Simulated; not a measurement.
**Thickness series in CeO2**

Take CeO$_{2}$ in the fluorite structure (space group Fm-3m, No. 225) as the base.

```
CeO2
1.0
    0.00000     2.73224     2.73224
    2.73224     0.00000     2.73224
    2.73224     2.73224     0.00000
Ce O
1 2
Direct
  0.00000   0.00000   0.00000
  0.25000   0.25000   0.25000
  0.75000   0.75000   0.75000
```

Cartesian axes are those of the cell as printed.

Free-standing slabs (3 atom(s) a layer) normal to [111] with 15 Å of vacuum; in-plane cell held at bulk.

The values are results of plane-wave PAW DFT at the PBE level (unnamed code 420 eV), no spin-orbit coupling, earlier PAW set, not measurements.

Notes on the quantities. excess energy per area of both faces: slab less bulk energy over the cell's area: twice a surface energy.

```json
[
 {"change": "base", "gap character": "–", "band gap": "1.87 eV", "change of the spacing d12 from its bulk value of 0.789 Å": "–", "smallest direct gap": "1.95 eV", "excess energy per area of both faces": "–"},
 {"change": "1 layer", "gap character": "…", "band gap": "1.76 eV", "change of the spacing d12 from its bulk value of 0.789 Å": "+0.3 %", "smallest direct gap": "1.83 eV", "excess energy per area of both faces": "–"},
 {"change": "2 layers", "gap character": "indirect, Γ–M (58 % along) → Γ", "band gap": "1.78 eV", "change of the spacing d12 from its bulk value of 0.789 Å": "…", "smallest direct gap": "…", "excess energy per area of both faces": "…"},
 {"change": "3 layers", "gap character": "indirect, k = (0, 0.300, 0) in the run's primitive reciprocal basis → Γ", "band gap": "1.82 eV", "change of the spacing d12 from its bulk value of 0.789 Å": "-2.8 %", "smallest direct gap": "1.88 eV", "excess energy per area of both faces": "1.34 J/m²"},
 {"change": "4 layers", "gap character": "indirect, k = (0, 0.300, 0) in the run's primitive reciprocal basis → Γ", "band gap": "1.82 eV", "change of the spacing d12 from its bulk value of 0.789 Å": "-2.8 %", "smallest direct gap": "1.88 eV", "excess energy per area of both faces": "1.34 J/m²"},
 {"change": "5 layers", "gap character": "indirect, k = (0, 0.300, 0) in the run's primitive reciprocal basis → Γ", "band gap": "1.83 eV", "change of the spacing d12 from its bulk value of 0.789 Å": "-2.8 %", "smallest direct gap": "1.88 eV", "excess energy per area of both faces": "1.34 J/m²"},
 {"change": "6 layers", "gap character": "indirect, k = (0, 0.300, 0) in the run's primitive reciprocal basis → M", "band gap": "1.83 eV", "change of the spacing d12 from its bulk value of 0.789 Å": "-2.8 %", "smallest direct gap": "1.88 eV", "excess energy per area of both faces": "1.34 J/m²"}
]
```

### Question
What belongs in the blanks?

### Answer

- 1 layer, gap character: indirect, K–Γ (36 % along) → Γ
- 2 layers, change of the spacing d12 from its bulk value of 0.789 Å: -3.1 %
- 2 layers, smallest direct gap: 1.84 eV
- 2 layers, excess energy per area of both faces: 1.33 J/m²

The excess energy carries the mismatch between the slab's and the bulk's meshes. Stability against distortions was not tested. The base's starting moment died away, as expected for Ce⁴⁺ with its empty 4f shell. The final runs are not spin-polarised. Labels are those of the standard path for the cell's own space group.
